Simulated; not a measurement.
P_N in wurtzite AlN: one set of geometries, relaxed with PBE, evaluated (PAW, plane waves to 420 eV, 500 eV under r2SCAN) with PBE, r2SCAN.

Cell and caveats: 96-site cell; 2×2×2 shifted k-points; start: the N site; charged states image-corrected; energies good to tenths of an eV; flagged in the runs: a host whose relaxation on this sampling wasn't shown to rest, a strain field that reaches the edge of the cell.

```
quantity                                                                                          PBE       r2SCAN
----------------------------------------------------------------------------  -----------------------  -----------
host gap (eV)                                                                                    4.03   (withheld)
ε(+1/0) above the VBM (eV)                                                                       0.29   (withheld)
ε(0/−1) above the VBM (eV)                                                                  not bound  not settled
largest moment on one atom at charge +1 (μB)                                                     0.22   (withheld)
neutral formation energy against N2 molecule in a box, black phosphorus (eV)                     4.04   (withheld)
carrier at charge −1                                                          electron in a host band  not settled
```

**Question.** Given the lower rungs, what does r2SCAN give?

**Answer.** 
- host gap (eV), r2SCAN: 4.67
- ε(+1/0) above the VBM (eV), r2SCAN: 0.42
- largest moment on one atom at charge +1 (μB), r2SCAN: 0.24
- neutral formation energy against N2 molecule in a box, black phosphorus (eV), r2SCAN: 4.17

"Not bound" means that the carrier spreads over host band states in this cell; a shallow level, bound over tens of ångströms, can't be resolved here.

The program is an electronic-structure code.
